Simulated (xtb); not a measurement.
xtb 6.7.1, GFN2-xTB: Li(dme)2 (C[O]1CC[O](C)->[Li+]<-12<-[O](C)CC[O]->2C), charge +1, multiplicity 1, 33 atoms. The geometry is a generated start, not checked to be a minimum at this level.

* **method**: GFN2-xTB
* **--acc**: 1 (default)
* **--etemp (K)**: 300 (default)
* **detailed input (--input)**: none: ANC optimiser, Lindh (1995) Hessian, microcycle=20, maxdispl=1.0, hlow=0.01 (default)
* **basis functions**: 72
* **valence electrons**: 76

Charge 1 and multiplicity 1 are set for this test and not shown to be the ground state.

The structure is relaxed from this start with --opt LEVEL for the levels crude, sloppy, loose, lax, normal, tight, vtight, extreme, once each. Up to the end of the extreme run atoms move by at most 0.37 Å along an axis.

Question: Choose the cheapest level whose final energy lies within 5 meV of that of extreme.

Answer: normal: 30 cycles against 94, ending 2.7 meV above.

```json
[
 {"level": "crude", "cycles": "1", "energy above the extreme run (meV)": "14", "gradient norm (eV/Å)": "0.13"},
 {"level": "sloppy", "cycles": "1", "energy above the extreme run (meV)": "14", "gradient norm (eV/Å)": "0.13"},
 {"level": "loose", "cycles": "1", "energy above the extreme run (meV)": "14", "gradient norm (eV/Å)": "0.13"},
 {"level": "lax", "cycles": "10", "energy above the extreme run (meV)": "7.8", "gradient norm (eV/Å)": "0.019"},
 {"level": "normal", "cycles": "30", "energy above the extreme run (meV)": "2.7", "gradient norm (eV/Å)": "0.0090"},
 {"level": "tight", "cycles": "64", "energy above the extreme run (meV)": "0.44", "gradient norm (eV/Å)": "0.0040"},
 {"level": "vtight", "cycles": "94", "energy above the extreme run (meV)": "under 0.01", "gradient norm (eV/Å)": "0.0021"},
 {"level": "extreme", "cycles": "94", "energy above the extreme run (meV)": "—", "gradient norm (eV/Å)": "0.0021"}
]
```
